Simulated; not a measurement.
Starting structure for CH4 on the 1x1 (100) surface of beta Ga2O3 (cut with top plane Ga + 2 O), one in a 2x1 cell, started at the site 'top O #2'.

Host crystal: beta Ga2O3, with a band gap (PBE, scalar-relativistic without spin-orbit coupling).

```yaml
crystal:
  lattice:
    - [6.16684, 0.00000, 0.00000]
    - [0.00000, 5.87726, 0.00000]
    - [0.00000, 0.00000, 29.50000]
  atoms:
    - { symbol: O, position: [0.25000, 0.71473, 0.32740] }
    - { symbol: O, position: [0.75000, 0.71473, 0.32740] }
    - { symbol: O, position: [0.25000, 0.28361, 0.32800] }
    - { symbol: O, position: [0.75000, 0.28361, 0.32800] }
    - { symbol: Ga, position: [0.00000, 0.49961, 0.33711] }
    - { symbol: Ga, position: [0.50000, 0.49961, 0.33711] }
    - { symbol: Ga, position: [0.25000, 0.99844, 0.35756] }
    - { symbol: Ga, position: [0.75000, 0.99844, 0.35756] }
    - { symbol: O, position: [0.00000, 0.99641, 0.39383] }
    - { symbol: O, position: [0.50000, 0.99641, 0.39383] }
    - { symbol: O, position: [0.00000, 0.50340, 0.40229] }
    - { symbol: O, position: [0.50000, 0.50340, 0.40229] }
    - { symbol: Ga, position: [0.25000, 0.49755, 0.43713] }
    - { symbol: Ga, position: [0.75000, 0.49755, 0.43713] }
    - { symbol: Ga, position: [0.00000, 0.01015, 0.46104] }
    - { symbol: Ga, position: [0.50000, 0.01015, 0.46104] }
    - { symbol: O, position: [0.25000, 0.21809, 0.46594] }
    - { symbol: O, position: [0.75000, 0.21809, 0.46594] }
    - { symbol: O, position: [0.25000, 0.77578, 0.46860] }
    - { symbol: O, position: [0.75000, 0.77578, 0.46860] }
    - { symbol: O, position: [0.00000, 0.97675, 0.53140] }
    - { symbol: O, position: [0.50000, 0.97675, 0.53140] }
    - { symbol: O, position: [0.00000, 0.53445, 0.53406] }
    - { symbol: O, position: [0.50000, 0.53445, 0.53406] }
    - { symbol: Ga, position: [0.25000, 0.74239, 0.53896] }
    - { symbol: Ga, position: [0.75000, 0.74239, 0.53896] }
    - { symbol: Ga, position: [0.00000, 0.25499, 0.56287] }
    - { symbol: Ga, position: [0.50000, 0.25499, 0.56287] }
    - { symbol: O, position: [0.25000, 0.24913, 0.59771] }
    - { symbol: O, position: [0.75000, 0.24913, 0.59771] }
    - { symbol: O, position: [0.25000, 0.75613, 0.60617] }
    - { symbol: O, position: [0.75000, 0.75613, 0.60617] }
    - { symbol: Ga, position: [0.00000, 0.75409, 0.64244] }
    - { symbol: Ga, position: [0.50000, 0.75409, 0.64244] }
    - { symbol: Ga, position: [0.25000, 0.25292, 0.66289] }
    - { symbol: Ga, position: [0.75000, 0.25292, 0.66289] }
    - { symbol: O, position: [0.00000, 0.46892, 0.67200] }
    - { symbol: O, position: [0.50000, 0.46892, 0.67200] }
    - { symbol: O, position: [0.00000, 0.03780, 0.67260] }
    - { symbol: O, position: [0.50000, 0.03780, 0.67260] }
    - { symbol: C, position: [0.00000, 0.46892, 0.74649] }
    - { symbol: H, position: [0.16702, 0.46892, 0.73429] }
    - { symbol: H, position: [0.91649, 0.62069, 0.73429] }
    - { symbol: H, position: [0.91649, 0.31715, 0.73429] }
    - { symbol: H, position: [0.00000, 0.46892, 0.78344] }
```

All values below come from PBE with D3(BJ) dispersion (plane waves to 420 eV, PAW).

Slab: 45 atoms, 10.2 Å thick at the start under the adsorbate (thin: gaps and levels are the slab's own); k 3x4x1, smearing 0.01 eV, dipole-corrected; 20 atoms held, the rest relaxed; no symmetry held; no spin, no spin-orbit, no U. Held atoms (counted from 1): 1, 2, 3, 4, 5, 6, 7, 8, 9, 10, 11, 12, 13, 14, 15, 16, 17, 18, 19, 20.

Question: Which atoms move most when this structure relaxes, how far, and what energy is gained?

Answer: the energy falls by 1.20 eV. At the end no host atom lies within bonding distance. In D3-corrected PBE it is, or lies within 0.03 eV of, the lowest of the starts that converged. Moves over a fifth of the largest (Å, atoms counted from 1):

```json
[
 {"atom": "H45", "Δx": "1.70", "Δy": "-1.32", "Δz": "0.68"},
 {"atom": "H43", "Δx": "1.04", "Δy": "-1.24", "Δz": "1.19"},
 {"atom": "H44", "Δx": "1.54", "Δy": "-1.07", "Δz": "0.60"},
 {"atom": "C41", "Δx": "1.36", "Δy": "-1.05", "Δz": "0.76"},
 {"atom": "H42", "Δx": "1.15", "Δy": "-0.58", "Δz": "0.58"}
]
```

Path of the relaxation:

```tsv
step	E − E_final (eV)	largest force component (eV/Å)
1	1.198	3.191
4	0.121	0.273
8	0.043	0.087
11	0.038	0.131
14	0.027	0.087
17	0.012	0.049
21	0.000	0.046
24	0.000	0.026
```
